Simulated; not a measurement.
## A computed series for KBr: response to strain and stress

The reference is KBr in the rock salt structure (space group Fm-3m, No. 225; a = 6.705 Å). Axes: x, y, z lie along the cube axes.

Strains are applied to the cell and any free atomic positions relax; under biaxial strain the out-of-plane vector relaxes too; under stress the whole cell relaxes.

All numbers come from PBE (PAW, no spin-orbit coupling).

Candidates:
(a) uniaxial stress, 3 GPa compression along x
(b) strain tensor (xx, yy, zz, yz, xz, xy) = (+1.72, +1.76, −0.03, −1.67, −1.29, −1.61) %
(c) biaxial strain −1.34 %, plane normal [110], relaxed out of plane

Before the change:

```
Quantity   Result
--------  -------
Band gap  4.31 eV
```

Order them by band gap, lowest first.

(b) strain tensor (xx, yy, zz, yz, xz, xy) = (+1.72, +1.76, −0.03, −1.67, −1.29, −1.61) % (4.16 eV), (c) biaxial strain −1.34 %, plane normal [110], relaxed out of plane (4.33 eV), (a) uniaxial stress, 3 GPa compression along x (4.39 eV)

Beyond what the load breaks, stability against distortions was not tested.
